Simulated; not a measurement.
# MoS2: response to strain

Base system: MoS₂ in the 3R-MoS2 type structure (space group R3m, No. 160; layered, stacked along the Cartesian z axis).

```
CELL_PARAMETERS angstrom
      1.57661     0.91026     5.99789
     -1.57661     0.91026     5.99789
      0.00000    -1.82051     5.99789
ATOMIC_POSITIONS crystal
  Mo 0.00002 0.00002 0.00002
  S  0.75353 0.75353 0.75353
  S  0.57975 0.57975 0.57975
```

Cartesian axes are those of the cell as printed.

Strains are applied to the cell and any free atomic positions relax; under biaxial strain the out-of-plane vector relaxes too; under stress the whole cell relaxes.

Levels (PAW, earlier PAW set): PBE-D3(BJ) (420 eV, scalar-relativistic without spin-orbit coupling); r2SCAN+rVV10 (500 eV, no spin-orbit coupling).

The base cell above is that of PBE-D3(BJ); each level relaxes its own structures.

Notes on the quantities. energy relative to the base: free energy F.

| case | energy relative to the base, PBE-D3(BJ) | energy relative to the base, r2SCAN+rVV10 |
|---|---|---|
| biaxial strain −4.13 %, plane normal [001], relaxed out of plane | +56 meV/atom | +60 meV/atom |
| biaxial strain −3.33 %, plane normal [001], relaxed out of plane | +36 meV/atom | +38 meV/atom |
| biaxial strain −1.86 %, plane normal [001], relaxed out of plane | +11 meV/atom | +12 meV/atom |
| biaxial strain +4.24 %, plane normal [001], relaxed out of plane | +50 meV/atom | +54 meV/atom |
| isotropic strain −2.53 % | +26 meV/atom | +27 meV/atom |
| isotropic strain −1.37 % | +7.3 meV/atom | +7.6 meV/atom |
| isotropic strain −1.00 % | +3.8 meV/atom | +4.0 meV/atom |
| uniaxial strain ε_xx = −5.94 % | +52 meV/atom | +54 meV/atom |
| uniaxial strain ε_xx = +0.25 % | +0.1 meV/atom | +0.1 meV/atom |
| uniaxial strain ε_yy = +1.26 % | +1.9 meV/atom | +2.0 meV/atom |
| tensor shear ε_yz = +3.15 % | +6.0 meV/atom | +4.3 meV/atom |
| uniaxial stress, 5 GPa compression along z | +14 meV/atom | +16 meV/atom |

The two levels differ by at most about 3.7 meV/atom. Near ties aside, they put the cases in the same order.

Beyond what the load breaks, stability against distortions was not tested.
